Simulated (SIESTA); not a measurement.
A self-consistent single point of Bi (R-3m, 2 atoms in the cell) with SIESTA.

Method of the run: GGA PBEsol, numerical atomic orbitals DZP, PseudoDojo PBEsol standard norm-conserving potentials (rewritten from UPF to PSML) (SIESTA 5.4.2).

```xyz
2
Lattice="4.1450 -2.2636 0.0000 4.1450 2.2636 0.0000 2.9088 0.0000 3.7207" Properties=species:S:1:pos:R:3 pbc="T T T"
Bi     2.6680     0.0000     0.8864
Bi     8.5783     0.0000     2.8501
```

Reference input (self-consistent single point, DFT, GGA PBEsol, numerical atomic orbitals DZP, PseudoDojo PBEsol standard norm-conserving potentials (rewritten from UPF to PSML)): XC.functional = GGA; XC.authors = PBEsol; potentials = PseudoDojo PBEsol standard; PAO.BasisSize = DZP; PAO.EnergyShift = 0.01 Ry; MeshCutoff = 350 Ry; kgrid.MonkhorstPack = 3 3 3; OccupationFunction = MP; OccupationMPOrder = 0; ElectronicTemperature = 100 meV; MaxSCFIterations = 150; SCF.Mixer.Method = Pulay. This run's input differs from it in these lines:

```diff
@@ -25,3 +25,3 @@
 PAO.EnergyShift              0.01 Ry
-MeshCutoff                   350 Ry
+MeshCutoff                   158 Ry
 %block kgrid.MonkhorstPack
```

Output, abridged:

```
        iscf     Eharris(eV)        E_KS(eV)     FreeEng(eV)     dDmax    Ef(eV) dHmax(eV)
   scf:    1    -4445.952071    -4443.221098    -4443.221098  0.496875 -3.150612  2.767644
   scf:    2    -4443.462511    -4443.344900    -4443.344900  0.030632 -3.252428  1.986282
   scf:    3    -4443.562134    -4443.470617    -4443.470617  0.064927 -3.711131  0.054443
   scf:    4    -4443.471321    -4443.471080    -4443.471080  0.003250 -3.383635  0.045783
   scf:    5    -4443.471123    -4443.471126    -4443.471126  0.002557 -3.335715  0.028675
   scf:    6    -4443.471177    -4443.471156    -4443.471156  0.001009 -3.355745  0.002390
   scf:    7    -4443.471156    -4443.471156    -4443.471156  0.000037 -3.355131  0.001399
   scf:    8    -4443.471156    -4443.471156    -4443.471156  0.000028 -3.354625  0.000619
SCF Convergence by DM+H criterion
max |DM_out - DM_in|         :     0.0000281701
max |H_out - H_in|      (eV) :     0.0006188671
SCF cycle converged after 8 iterations

Using DM_out to compute the final energy and forces

siesta: E_KS(eV) =            -4443.4712

siesta: E_KS - E_eggbox =     -4443.4712

siesta: Atomic forces (eV/Ang):
     1   -0.068324    0.000000   -0.022701
     2    0.070181   -0.000000    0.023319
   Tot    0.001857   -0.000000    0.000617
   Max    0.070181
   Res    0.042136    sqrt( Sum f_i^2 / 3N )
   Max    0.070181    constrained

Stress tensor Voigt[x,y,z,yz,xz,xy] (kbar):        7.49       -4.86       -3.50       -0.00        4.11       -0.00
(Free)E + p*V (eV/cell)    -4443.4585
Target enthalpy (eV/cell)    -4443.4712

siesta: Program's energy decomposition (eV):
siesta: FreeEng =     -4443.471156

   [... lines left out ...]
siesta:     0.004678    0.000000    0.002563
siesta:    -0.000000   -0.003035    0.000000
siesta:     0.002563   -0.000000   -0.002184

siesta: Cell volume =         69.820990 Ang**3

siesta: Pressure (static):
siesta:                Solid            Molecule  Units
siesta:           0.00000197         -0.00002166  Ry/Bohr**3
siesta:           0.00018067         -0.00198909  eV/Ang**3
siesta:           0.28947227         -3.18687705  kBar
```

The run converged in 8 iterations. Against the reference run the free energy goes down by 18.6 meV/atom, the pressure goes from -0.13 to 0.03 GPa, the largest force moves little (0.075 to 0.074 eV/Å) and the gap on the k-mesh moves little (1.332 to 1.333 eV). That gap is an artefact of the coarse 3×3×3 k-mesh, which misses the band edges: bismuth is a semimetal.

The starting cell has typed, rounded lattice constants, without a prior relaxation at this level. Its lattice was rescaled by up to half a per cent. One atom was moved a little off its site on purpose. Spin-orbit coupling is off. Values carry the incompleteness of an atom-centred basis.
